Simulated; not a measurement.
```yaml
crystal:
  lattice:
    - [3.85821, 0.00000, 0.00000]
    - [0.00000, 3.85821, 0.00000]
    - [0.00000, 0.00000, 31.78179]
  atoms:
    - { symbol: Sr, position: [0.00000, 0.00000, 0.00524] }
    - { symbol: O, position: [0.50000, 0.50000, 0.99805] }
    - { symbol: V, position: [0.50000, 0.50000, 0.06393] }
    - { symbol: O, position: [0.50000, 0.00000, 0.06168] }
    - { symbol: O, position: [0.00000, 0.50000, 0.06168] }
    - { symbol: Sr, position: [0.00000, 0.00000, 0.12466] }
    - { symbol: O, position: [0.50000, 0.50000, 0.12299] }
    - { symbol: V, position: [0.50000, 0.50000, 0.18400] }
    - { symbol: O, position: [0.50000, 0.00000, 0.18376] }
    - { symbol: O, position: [0.00000, 0.50000, 0.18376] }
    - { symbol: Sr, position: [0.00000, 0.00000, 0.24482] }
    - { symbol: O, position: [0.50000, 0.50000, 0.24482] }
    - { symbol: V, position: [0.50000, 0.50000, 0.30565] }
    - { symbol: O, position: [0.50000, 0.00000, 0.30589] }
    - { symbol: O, position: [0.00000, 0.50000, 0.30589] }
    - { symbol: Sr, position: [0.00000, 0.00000, 0.36498] }
    - { symbol: O, position: [0.50000, 0.50000, 0.36666] }
    - { symbol: V, position: [0.50000, 0.50000, 0.42572] }
    - { symbol: O, position: [0.50000, 0.00000, 0.42796] }
    - { symbol: O, position: [0.00000, 0.50000, 0.42796] }
    - { symbol: Sr, position: [0.00000, 0.00000, 0.48441] }
    - { symbol: O, position: [0.50000, 0.50000, 0.49160] }
    - { symbol: Ta, position: [0.50000, 0.50000, 0.55495] }
    - { symbol: O, position: [0.50000, 0.00000, 0.55351] }
    - { symbol: O, position: [0.00000, 0.50000, 0.55351] }
    - { symbol: Na, position: [0.00000, 0.00000, 0.62033] }
    - { symbol: O, position: [0.50000, 0.50000, 0.61792] }
    - { symbol: Ta, position: [0.50000, 0.50000, 0.68166] }
    - { symbol: O, position: [0.50000, 0.00000, 0.68117] }
    - { symbol: O, position: [0.00000, 0.50000, 0.68117] }
    - { symbol: Na, position: [0.00000, 0.00000, 0.74482] }
    - { symbol: O, position: [0.50000, 0.50000, 0.74482] }
    - { symbol: Ta, position: [0.50000, 0.50000, 0.80799] }
    - { symbol: O, position: [0.50000, 0.00000, 0.80848] }
    - { symbol: O, position: [0.00000, 0.50000, 0.80848] }
    - { symbol: Na, position: [0.00000, 0.00000, 0.86932] }
    - { symbol: O, position: [0.50000, 0.50000, 0.87173] }
    - { symbol: Ta, position: [0.50000, 0.50000, 0.93470] }
    - { symbol: O, position: [0.50000, 0.00000, 0.93614] }
    - { symbol: O, position: [0.00000, 0.50000, 0.93614] }
```

The numbers are results of PBE (plane waves to 420 eV, PAW), not measurements. Spin–orbit coupling is left out; the runs are not spin-polarised. Its k-point mesh 10×10×1, Fermi–Dirac width 0.05 eV.

### Question
This cell holds two materials in layers. Name them. One of them sets the in-plane lattice: how far is the bulk of the other strained when held on it, in plane and along the normal?

### Answer
A (001) superlattice of 4 unit cells of SrVO3 and 4 of NaTaO3 (both in the cubic perovskite type), in-plane lattice that of SrVO3; the first cation plane of NaTaO3 is replaced by that of SrVO3, so both interfaces are alike; the cell holds Sr5O24V4Ta4Na3 (NaTaO3 held in this type, which need not be the stable form; untilted and non-polar, as the cell's symmetry holds it, where a distortion can lie lower).
The strain of bulk NaTaO3 held on this lattice, in plane and along the normal is -2.99 %, then +1.06 %.
